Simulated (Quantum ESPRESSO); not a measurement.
Output of a Quantum ESPRESSO run (abridged):

```
     file Zn.pz-dn-rrkjus_psl.1.0.0.UPF: wavefunction(s)  3D renormalized
     file Ag.pz-n-rrkjus_psl.1.0.0.UPF: wavefunction(s)  5S renormalized
     Message from routine setup:
     using ibrav=0 with symmetry is DISCOURAGED, use correct ibrav instead
     G-vector sticks info
     --------------------
     sticks:   dense  smooth     PW     G-vecs:    dense   smooth      PW
     Sum        5289    3527    945               243257   132491   18605

     bravais-lattice index     =            0
     lattice parameter (alat)  =      15.3244  a.u.
     unit-cell volume          =    2770.3343 (a.u.)^3
     number of atoms/cell      =           26
     number of atomic types    =            2
     number of electrons       =       302.00
     number of Kohn-Sham states=          181
     kinetic-energy cutoff     =      50.0000  Ry
     charge density cutoff     =     300.0000  Ry
     scf convergence threshold =      1.0E-09
     mixing beta               =       0.7000
     number of iterations used =            8  plain     mixing
     Exchange-correlation= LDA
                           (   1   1   0   0   0   0   0)

     crystal axes: (cart. coord. in units of alat)
               a(1) = (  -0.577350   0.577350   0.577350 )
               a(2) = (   0.577350  -0.577350   0.577350 )
               a(3) = (   0.577350   0.577350  -0.577350 )

     reciprocal axes: (cart. coord. in units 2 pi/alat)
               b(1) = (  0.000000  0.866025  0.866025 )
               b(2) = (  0.866025  0.000000  0.866025 )
               b(3) = (  0.866025  0.866025  0.000000 )

     ./Zn.pz-dn-rrkjus_psl.1.0.0.UPF
     Pseudo is Ultrasoft + core correction, Zval = 12.0
     Using radial grid of 1201 points,  6 beta functions with:
     Q(r) pseudized with 0 coefficients

     ./Ag.pz-n-rrkjus_psl.1.0.0.UPF
     Pseudo is Ultrasoft + core correction, Zval = 11.0
     Using radial grid of 1237 points,  6 beta functions with:
     Q(r) pseudized with 0 coefficients

     atomic species   valence    mass     pseudopotential
     Zn               12.00    65.38000     Zn( 1.00)
     Ag               11.00   107.86820     Ag( 1.00)

     24 Sym. Ops. (no inversion) found

   Cartesian axes

     site n.     atom                  positions (alat units)
         1        Zn     tau(   1) = (   0.2140584   0.2140584   0.5433559  )
         2        Zn     tau(   2) = (   0.2140584  -0.2140584   0.6113447  )
         3        Zn     tau(   3) = (   0.3632919   0.3632919  -0.0339944  )
         4        Zn     tau(   4) = (  -0.2140584   0.2140584   0.6113447  )
         5        Zn     tau(   5) = (   0.5433559   0.2140584   0.2140584  )
         6        Zn     tau(   6) = (   0.6113447   0.2140584  -0.2140584  )
   [... 15 lines left out ...]
        22        Ag     tau(  22) = (   0.0000000   0.0000000   0.4084176  )
        23        Ag     tau(  23) = (   0.2073958   0.2073958   0.2073958  )
        24        Ag     tau(  24) = (  -0.3699545   0.3699545   0.3699545  )
        25        Ag     tau(  25) = (   0.3699545   0.3699545  -0.3699545  )
        26        Ag     tau(  26) = (   0.3699545  -0.3699545   0.3699545  )

     number of k points=     4  Gaussian smearing, width (Ry)=  0.0073
                       cart. coord. in units 2pi/alat
        k(    1) = (   0.0000000   0.0000000   0.0000000), wk =   0.0740741
        k(    2) = (   0.2886751   0.2886751   0.0000000), wk =   0.8888889
        k(    3) = (   0.5773503   0.2886751   0.2886751), wk =   0.5925926
        k(    4) = (  -0.0000000  -0.0000000   0.5773503), wk =   0.4444444

     Dense  grid:   243257 G-vectors     FFT dimensions: (  90,  90,  90)

     Smooth grid:   132491 G-vectors     FFT dimensions: (  72,  72,  72)

     Initial potential from superposition of free atoms

     starting charge     301.9547, renormalised to     302.0000

     Self-consistent Calculation

     iteration #  1     ecut=    50.00 Ry     beta= 0.70
     Davidson diagonalization with overlap
     ethr =  1.00E-02,  avg # of iterations =  3.5

     Threshold (ethr) on eigenvalues was too large:
     Diagonalizing with lowered threshold

     Davidson diagonalization with overlap
     ethr =  5.74E-05,  avg # of iterations = 10.0

     total energy              =   -3209.62392035 Ry
     estimated scf accuracy    <       0.28272182 Ry

     iteration #  2     ecut=    50.00 Ry     beta= 0.70
     Davidson diagonalization with overlap
     ethr =  9.36E-05,  avg # of iterations =  2.2

     total energy              =   -3209.65303893 Ry
     estimated scf accuracy    <       0.49865089 Ry

     iteration #  3     ecut=    50.00 Ry     beta= 0.70
     Davidson diagonalization with overlap
     ethr =  9.36E-05,  avg # of iterations =  2.0

     total energy              =   -3209.75124745 Ry
     estimated scf accuracy    <       0.00475656 Ry

   [... 7 blocks of this kind left out ...]

     iteration # 11     ecut=    50.00 Ry     beta= 0.70
     Davidson diagonalization with overlap
     ethr =  3.32E-12,  avg # of iterations =  4.2

     total energy              =   -3209.75430745 Ry
     estimated scf accuracy    <          1.2E-09 Ry

     iteration # 12     ecut=    50.00 Ry     beta= 0.70
     Davidson diagonalization with overlap
     ethr =  3.87E-13,  avg # of iterations =  3.0

     End of self-consistent calculation

          k = 0.0000 0.0000 0.0000 ( 16487 PWs)   bands (ev):

     2.0164   3.5929   3.5929   3.5929   3.6926   3.7398   3.7398   3.7398
     3.7517   3.7517   3.8307   3.8307   3.8307   3.8508   3.8661   3.8661
     3.8661   3.8726   3.9126   3.9126   3.9266   3.9340   3.9340   3.9340
   [... 20 lines left out ...]

          k = 0.2887 0.2887 0.0000 ( 16582 PWs)   bands (ev):

     2.4148   3.3760   3.6414   3.6484   3.6794   3.7195   3.7238   3.7522
     3.7803   3.7821   3.7926   3.8378   3.8438   3.8589   3.8810   3.8855
     3.8970   3.9044   3.9079   3.9147   3.9395   3.9520   3.9662   3.9762
   [... 20 lines left out ...]

   [... 2 blocks of this kind left out ...]

     the Fermi energy is    11.2205 ev

!    total energy              =   -3209.75430745 Ry
     estimated scf accuracy    <          8.2E-11 Ry
     smearing contrib. (-TS)   =      -0.00331613 Ry
     internal energy E=F+TS    =   -3209.75099132 Ry

     The total energy is F=E-TS. E is the sum of the following terms:
     one-electron contribution =    -997.12929983 Ry
     hartree contribution      =     883.33946714 Ry
     xc contribution           =    -962.47125037 Ry
     ewald contribution        =   -2133.48990825 Ry

     convergence has been achieved in  12 iterations

     Forces acting on atoms (cartesian axes, Ry/au):

     atom    1 type  1   force =    -0.00011738   -0.00011738    0.00017733
     atom    2 type  1   force =    -0.00011738    0.00011738   -0.00017733
     atom    3 type  1   force =     0.00011738    0.00011738    0.00017733
     atom    4 type  1   force =     0.00011738   -0.00011738   -0.00017733
     atom    5 type  1   force =     0.00017733   -0.00011738   -0.00011738
     atom    6 type  1   force =    -0.00017733   -0.00011738    0.00011738
   [... 15 lines left out ...]
     atom   22 type  2   force =     0.00000000    0.00000000   -0.00196308
     atom   23 type  2   force =    -0.00128944   -0.00128944   -0.00128944
     atom   24 type  2   force =    -0.00128944    0.00128944    0.00128944
     atom   25 type  2   force =     0.00128944    0.00128944   -0.00128944
     atom   26 type  2   force =     0.00128944   -0.00128944    0.00128944

     Total force =     0.006696     Total SCF correction =     0.000038

          total   stress  (Ry/bohr**3)                   (kbar)     P=     -103.08
  -0.00070072   0.00000000   0.00000000         -103.08        0.00        0.00
   0.00000000  -0.00070072   0.00000000            0.00     -103.08        0.00
   0.00000000   0.00000000  -0.00070072            0.00        0.00     -103.08

   JOB DONE.
```

Problem. Reconstruct the input of this run.

Solution. Other spellings and defaults could give the same log, and not every line can be read from it. The input that was run (DFT, LDA (PZ), plane waves, PSlibrary ultrasoft (LDA) pseudopotentials):

```fortran
&control
   calculation = 'scf'
   prefix = 'run'
   outdir = './tmp'
   pseudo_dir = './'
   tprnfor = .true.
   tstress = .true.
/
&system
   ibrav = 0
   celldm(1) = 15.324442675
   nat = 26
   ntyp = 2
   ecutwfc = 50
   ecutrho = 300
   occupations = 'smearing'
   smearing = 'gaussian'
   degauss = 0.0073499
/
&electrons
   conv_thr = 1.0d-9
/
ATOMIC_SPECIES
Zn    65.3800  Zn.pz-dn-rrkjus_psl.1.0.0.UPF
Ag   107.8682  Ag.pz-n-rrkjus_psl.1.0.0.UPF
CELL_PARAMETERS alat
  -0.577350269     0.577350269     0.577350269
   0.577350269    -0.577350269     0.577350269
   0.577350269     0.577350269    -0.577350269
ATOMIC_POSITIONS crystal
Zn    0.655940000    0.655940000    0.370760000
Zn    0.344060000    0.714820000    0.000000000
Zn    0.285180000    0.285180000    0.629240000
Zn    0.714820000    0.344060000    0.000000000
Zn    0.370760000    0.655940000    0.655940000
Zn    0.000000000    0.344060000    0.714820000
Zn    0.629240000    0.285180000    0.285180000
Zn    0.000000000    0.714820000    0.344060000
Zn    0.655940000    0.370760000    0.655940000
Zn    0.714820000    0.000000000    0.344060000
Zn    0.285180000    0.629240000    0.285180000
Zn    0.344060000    0.000000000    0.714820000
Zn    0.000000000    0.000000000    0.219180000
Zn    0.000000000    0.219180000    0.000000000
Zn    0.780820000    0.780820000    0.780820000
Zn    0.219180000    0.000000000    0.000000000
Ag    0.646300000    0.000000000    0.646300000
Ag    0.000000000    0.646300000    0.646300000
Ag    0.353700000    0.000000000    0.353700000
Ag    0.000000000    0.353700000    0.353700000
Ag    0.646300000    0.646300000    0.000000000
Ag    0.353700000    0.353700000    0.000000000
Ag    0.359220000    0.359220000    0.359220000
Ag    0.640780000    0.000000000    0.000000000
Ag    0.000000000    0.000000000    0.640780000
Ag    0.000000000    0.640780000    0.000000000
K_POINTS automatic
3 3 3  0 0 0
```

The starting cell comes from a database of computed structures (which also holds hypothetical and non-ambient phases and stackings), without a prior relaxation at this level. Its lattice was rescaled by a random factor within 2.5 % of one. With a pressure of about -10 GPa the cell is away from its equilibrium volume at this level.
